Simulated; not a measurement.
**Carrier properties of BAs (R3m)**

Given:

```xyz
2
Lattice="-0.0488 2.3429 2.3429 2.3429 -0.0488 2.3429 2.3429 2.3429 -0.0488" Properties=species:S:1:pos:R:3 pbc="T T T"
B     -0.0053    -0.0053    -0.0053
As     1.1645     1.1645     1.1645
```

Calculation: r2SCAN with spin-orbit coupling, rigid bands (plane waves, PAW). Condition of this run: uniaxial stress along [111] of 9.6 GPa (compression positive) (the target of the relaxation). Cell: cell and atoms relaxed with PBEsol, then loaded as said.

The band gap comes out as 1.09 eV and the electron conductivity mass (300 K, dilute) comes out as 0.31 mₑ. The hole conductivity mass (300 K, dilute) is 0.27 mₑ, the effective density of states N_c (300 K) is 4.3e19 cm⁻³ and the effective density of states N_v (300 K) comes out as 4.1e18 cm⁻³. The density-of-states mass, electrons is 1.44 mₑ. The density-of-states mass, holes comes out as 0.30 mₑ and the Seebeck coefficient, n-type 1e19 cm⁻³, 300 K is -346 μV/K. The best n-type power factor at 300 K for τ = 10 fs (along x, y or z, which are equivalent here and aren't principal axes; densities from 1e16 to 1e21 cm⁻³ tried, whether or not they can be reached) comes out as 24 μW/(cm·K²) at 1e20 cm⁻³. The Seebeck coefficient, p-type 1e19 cm⁻³, 300 K comes out as 163 μV/K.

Rigid bands; masses and Seebeck coefficients take one relaxation time τ for all states and one kind of carrier; polarons and phonon drag are left out. Geometry: cell and atoms relaxed with PBEsol.
